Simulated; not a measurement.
Amorphous cells of Ga, O: the gap between the highest filled and lowest empty level at the zone centre, by PBE and by a single point of r2SCAN on the same geometry (PBE, scalar-relativistic without spin-orbit coupling (plane waves to 420 eV, PAW); r2SCAN at 500 eV). The networks come from melt-quench runs on the CHGNet potential at compositions and starting densities chosen by hand, with anions pushed apart in the CHGNet dynamics, and DFT then relaxed them. The cells are small and were quenched far faster than real films, so single cells scatter. Defect or tail levels can set these gaps. The rows are the first to finish with both values and no moments.

```tsv
cell	PBE gap x (eV)	r2SCAN gap y (eV)
A (Ga28O42, 4.82 g/cm3)	1.15	1.64
B (Ga28O42, 4.75 g/cm3)	1.53	2.04
C (Ga26O36, 5.05 g/cm3)	1.76	1.83
D (Ga20O30, 4.65 g/cm3)	1.84	2.35
E (Ga24O35, 4.62 g/cm3)	1.95	withheld
F (Ga24O35, 4.90 g/cm3)	2.55	2.59
```

Fit a straight line through the 5 full rows and predict the withheld value for E (Ga24O35, 4.62 g/cm3).

Means: x = 1.766, y = 2.090. Slope = Σ(Δx Δy) / Σ(Δx²) = 0.7018 / 1.055 = 0.665; the r.m.s. residual is 0.157. Prediction: 2.090 + 0.665 × (1.95 − 1.766) = 2.21. The run gave 1.98, 0.23 below the line. The line mixes two kinds of cell: r2SCAN clearly widens the gap in the stoichiometric Ga2O3 cells (A, B, D) and hardly changes it in the oxygen-poor ones (C, E, F), so its slope is no general rule.
